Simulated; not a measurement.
```yaml
crystal:
  lattice:
    - [4.07765, 0.00000, 0.00000]
    - [0.00000, 5.75065, 0.00000]
    - [0.00000, 0.00000, 19.87796]
  atoms:
    - { symbol: Be, position: [0.00000, 0.99846, 0.99548] }
    - { symbol: Te, position: [0.50000, 0.24312, 0.00226] }
    - { symbol: Be, position: [0.50000, 0.49753, 0.10057] }
    - { symbol: Te, position: [0.00000, 0.74451, 0.09722] }
    - { symbol: Be, position: [0.00000, 0.99702, 0.19811] }
    - { symbol: Te, position: [0.50000, 0.24442, 0.19976] }
    - { symbol: Be, position: [0.50000, 0.49710, 0.29933] }
    - { symbol: Te, position: [0.00000, 0.74456, 0.29865] }
    - { symbol: Be, position: [0.00000, 0.99707, 0.39903] }
    - { symbol: Te, position: [0.50000, 0.24450, 0.39903] }
    - { symbol: Be, position: [0.50000, 0.49710, 0.49872] }
    - { symbol: Te, position: [0.00000, 0.74456, 0.49940] }
    - { symbol: Be, position: [0.00000, 0.99702, 0.59995] }
    - { symbol: Te, position: [0.50000, 0.24442, 0.59830] }
    - { symbol: Be, position: [0.50000, 0.49753, 0.69749] }
    - { symbol: Te, position: [0.00000, 0.74451, 0.70083] }
    - { symbol: Be, position: [0.00000, 0.99846, 0.80257] }
    - { symbol: Te, position: [0.50000, 0.24312, 0.79580] }
    - { symbol: Zn, position: [0.50000, 0.53465, 0.89903] }
    - { symbol: Se, position: [0.00000, 0.79035, 0.89903] }
```

All values below come from PBE (plane waves to 420 eV, PAW). Scalar-relativistic, without spin–orbit coupling; with elements this heavy it can move edges by tenths of an eV. Its k-point mesh 6×4×2, Fermi–Dirac width 0.01 eV.

**Question.** This cell holds two materials in layers. Name them, and give its gap.

**Answer.** A (110) superlattice of 9 layers of BeTe and 1 of ZnSe (both in the zinc blende type), in-plane lattice that of Ge; the cell holds Be9Te9Zn1Se1; the substrate's cell, relaxed on its own mesh, departs from cubic by 0.3 %.
| Item | Value |
|---|---|
| strain of bulk BeTe held on this lattice, in plane and along the normal | +1.82 and +1.53 %, then -0.66 % |
| strain of bulk ZnSe held on this lattice, in plane and along the normal | +0.59 and +0.31 %, then -0.29 % |
| PBE gap of the superlattice over the mesh and listed points off it | 2.06 eV |
